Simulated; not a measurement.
LiF: alloy series

Consider LiF in the rock salt structure (space group Fm-3m, No. 225; a = 4.0077 Å).

The other end (x = 1) is NaF in the rock salt structure (space group Fm-3m, No. 225): 12.40 Å³/atom, gap 6.20 eV.

Na replaces a fraction x of Li; each row is one arrangement (x, atoms in the cell, starting space group or random), fully relaxed.

The values are results of PBEsol (plane waves to 420 eV, PAW, without spin-orbit coupling), not measurements.

```json
[
 {"case": "base", "band gap": "9.05 eV", "density": "2.68 g/cm³", "shortest interatomic distance": "2.004 Å"},
 {"case": "x(Na) = 0.25, 8 atoms, C2/m", "band gap": "7.78 eV", "density": "2.69 g/cm³", "shortest interatomic distance": "1.958 Å"},
 {"case": "x(Na) = 0.25, 8 atoms, I4/mmm", "band gap": "7.80 eV", "density": "2.66 g/cm³", "shortest interatomic distance": "1.912 Å"},
 {"case": "x(Na) = 0.667, 6 atoms, P-3m1", "band gap": "6.70 eV", "density": "2.79 g/cm³", "shortest interatomic distance": "2.121 Å"},
 {"case": "x(Na) = 0.75, 8 atoms, Pm-3m", "band gap": "6.55 eV", "density": "2.74 g/cm³", "shortest interatomic distance": "2.258 Å"},
 {"case": "x(Na) = 0.75, 8 atoms, I4/mmm", "band gap": "6.54 eV", "density": "2.76 g/cm³", "shortest interatomic distance": "2.016 Å"}
]
```

Each cell is one ordered arrangement of few atoms, which overstates ordering effects compared with a random alloy. No phonon test of stability was made.

The program is a code for electronic structure.
